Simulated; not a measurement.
## Response to strain in KTaO3

Base system: KTaO$_{3}$ in the cubic perovskite structure (space group Pm-3m, No. 221; a = 3.9520 Å). Axes: x, y, z lie along the cube axes.

The strain is applied along z with the other cell strains held at zero. The strained cells keep the centrosymmetric space group P4/mmm, which fixes all fractional atomic positions, so polar off-centring is excluded.

All numbers come from an electronic-structure code, LDA, PAW, cutoff 420 eV, without spin-orbit coupling.

Notes on the quantities. pressure: mean of the normal stresses, compression positive; energy relative to the base: free energy F.

| variant | smallest direct gap | band gap | pressure | energy relative to the base | volume per atom |
|---|---|---|---|---|---|
| base | 2.73 eV | 2.13 eV | -0.01 GPa | 0 meV/atom | 12.34 Å³ |
| uniaxial strain ε_zz = +0.60 % | … | 2.11 eV | -1.28 GPa | +0.7 meV/atom | 12.42 Å³ |
| uniaxial strain ε_zz = +1.20 % | 2.70 eV | 2.09 eV | -2.49 GPa | +2.6 meV/atom | 12.49 Å³ |
| uniaxial strain ε_zz = +1.80 % | … | 2.08 eV | -3.62 GPa | +5.8 meV/atom | 12.57 Å³ |
| uniaxial strain ε_zz = +2.40 % | … | 2.06 eV | -4.70 GPa | +10 meV/atom | 12.64 Å³ |

What belongs in the blanks?


- uniaxial strain ε_zz = +0.60 %, smallest direct gap: 2.71 eV
- uniaxial strain ε_zz = +1.80 %, smallest direct gap: 2.68 eV
- uniaxial strain ε_zz = +2.40 %, smallest direct gap: 2.66 eV

Spin-orbit coupling, missing from the scalar runs, can matter with Ta. Whether these cells are dynamically stable was not tested.
